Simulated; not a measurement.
Amorphous Si₄₀Ge₈

It comes from a melt-quench run on a machine-learned potential (CHGNet), relaxed afterwards by DFT. The hot cell started wider than the set density and was brought back towards it in steps. It is the lowest in DFT energy of 2 quenches. It is a model cell: composition and starting density were chosen by hand, and all elements were melted together. No dispersion term was used. It was annealed in between by ab initio MD, 121 steps of 2.0 fs from 935 K.

Computed with PBE, scalar-relativistic without spin-orbit coupling (plane waves to 420 eV, PAW). Geometry, pressure, stress and energy are those of the PBE run. Its sampling: a 2×2×2 Γ-centred mesh; Fermi-Dirac width 0.05 eV; no spin polarisation. The levels at the Fermi energy are partly filled. A closed spacing in one fast-quenched cell at PBE doesn't show the material to be a metal.

| Item | Result |
|---|---|
| Number of atoms in the cell | 48 |
| Density (volume relaxed, without dispersion) | 2.75 g/cm³ |
| Volume per atom | 21.42 Å³ |
| Pressure on a 2×2×2 Γ-centred mesh | 0.04 GPa |
| Largest force and stress component on that mesh (the relaxation ran on one k-point at (1/4, 1/4, 1/4)) | 0.28 eV/Å and 0.3 GPa |
| Energy relative to silicon + germanium (lowest mix at this level among the phases computed, not always the ambient ones) | 0.326 eV/atom |
| Gap on a 2×2×2 Γ-centred mesh (PBE) | within the smearing (under twice its width) |

Neighbours within Si-Si 2.70 Å, Si-Ge 2.80 Å, Ge-Ge 2.76 Å count as bonded.

```yaml
Mean coordination of Si: 4.05 (1 with 3, 36 with 4, 3 with 5)
Mean coordination of Ge: 3.75 (2 with 3, 6 with 4)
Mean Si-Si bond: 2.388 Å (spread 0.065 Å, 68 counted)
Mean Si-Ge bond: 2.498 Å (spread 0.109 Å, 26 counted)
```

Its density started from a set value of 2.73 g/cm³. Cooling (nominally 100 K/ps over its main leg) ran many orders faster than in experiment, which tends to leave more defects and strain. A cell of this size samples the disorder only roughly. Volume and shape were free in the relaxation. On a 2×2×2 Γ-centred mesh force components of up to 0.28 eV/Å stay, since the relaxation ran on one k-point at (1/4, 1/4, 1/4).
